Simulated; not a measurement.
## Response to strain in SiC

The reference is SiC in the zinc blende structure (space group F-43m, No. 216).

```
CELL_PARAMETERS angstrom
      0.00000     2.18988     2.18988
      2.18988     0.00000     2.18988
      2.18988     2.18988     0.00000
ATOMIC_POSITIONS crystal
  Si 0.00000 0.00000 0.00000
  C  0.25000 0.25000 0.25000
```

Cartesian axes are those of the cell as printed.

Strains are applied to the cell and any free atomic positions relax.

All numbers come from PBE (PAW, no spin-orbit coupling).

Notes on the quantities. energy relative to the base: free energy F.

| uniaxial strain ε_zz (%) | energy relative to the base (meV/atom) |
|---|---|
| -3 | 11.4 |
| -2.5 | 7.9 |
| -2 | 5.1 |
| -1.5 | 2.8 |
| -1 | 1.3 |
| -0.5 | ? |
| 0 | 0.0 |

Task: Fit ΔE = Aε² + Bε³ (ε in %) to the rows shown and predict the withheld row.

Result: Least squares on the printed values gives A = 1.27 and B = -0.00018 meV/atom (largest residual 0.0 meV/atom); this predicts 0.3 meV/atom, and the run gives 0.3 meV/atom, in agreement.

No phonon test of stability was made.
